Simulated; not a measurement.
The parent structure is Cs₂YAgCl₆ (space group Fm-3m, No. 225; a cell from a computed database, its experimental status unchecked).

```
Cs2YAgCl6
1.0
    0.00000     5.28596     5.28596
    5.28596     0.00000     5.28596
    5.28596     5.28596     0.00000
Cs Y Ag Cl
2 1 1 6
Direct
  0.75000   0.75000   0.75000
  0.25000   0.25000   0.25000
  0.50000   0.50000   0.50000
  0.00000   0.00000   0.00000
  0.74654   0.25346   0.25346
  0.25346   0.74654   0.74654
  0.25346   0.74654   0.25346
  0.74654   0.25346   0.74654
  0.25346   0.25346   0.74654
  0.74654   0.74654   0.25346
```

Method: PBEsol (PAW, scalar-relativistic without spin-orbit coupling).

Base values:

```
Item                                       Result
-----------------------------  ------------------
Magnetic state                 not spin-polarised
Shortest interatomic distance             2.606 Å
Largest site moment                       0.00 μB
```

One thing is altered: Nb takes the place of Y on all its sites; the structure is relaxed again.

How does this affect the magnetic state?

The magnetic state goes from not spin-polarised to ferromagnetic.

What does the calculation give for the shortest interatomic distance after the change?

The shortest interatomic distance decreases by 0.1348 Å, from 2.606 Å to 2.472 Å.

How does this affect the largest site moment?

The largest site moment goes from zero to 1.18 μB.

The magnetic state is the one reached from the starting moments; the real material's order can differ, and small cells can't hold many antiferromagnetic ones. Stability against distortions was not tested. As relaxed here, Cs2NbAgCl6 is a hypothetical phase, not in the database extracts checked. No Hubbard U is applied, and correlation can decide whether such a compound is a metal.
